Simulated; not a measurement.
**BaTiO3 with two functionals, biaxial strain +0.40 %, plane normal [001], relaxed out of plane**

Take BaTiO₃ (space group R3m, No. 160; a = 5.727 Å, c = 7.071 Å (hexagonal axes)) as the base. Axes: x lies along a and z along c of the hexagonal cell.

(Cell as relaxed with PBE.)

Levels (PAW, earlier PAW set): PBE (420 eV, no spin-orbit coupling); r2SCAN (500 eV, no spin-orbit coupling).

Each level relaxes its own structure.

```
base                      PBE    r2SCAN
-------------------  --------  --------
volume per atom      13.39 Å³  13.03 Å³
lattice parameter a   5.727 Å   5.680 Å
```

The change: biaxial strain +0.40 %, plane normal [001], relaxed out of plane (Cartesian); in-plane vectors clamped, the third vector and the atoms free.

```csv
quantity,PBE,r2SCAN
mean in-plane stress (compression positive),-1.1 GPa,?
volume per atom,13.49 Å³,?
```

What does r2SCAN give?


- mean in-plane stress (compression positive), r2SCAN: -1.3 GPa
- volume per atom, r2SCAN: 13.12 Å³

PBE's in-plane stress lies 0.2 GPa above r2SCAN's; PBE's volume per atom lies 0.37 Å³ above r2SCAN's (2.8 %). Neither level is exact; r2SCAN is the comparison here, not a measurement.

Stability against distortions was not tested. All final runs are without spin polarisation. This is not the structure that BaTiO3 has at room temperature and ambient pressure.
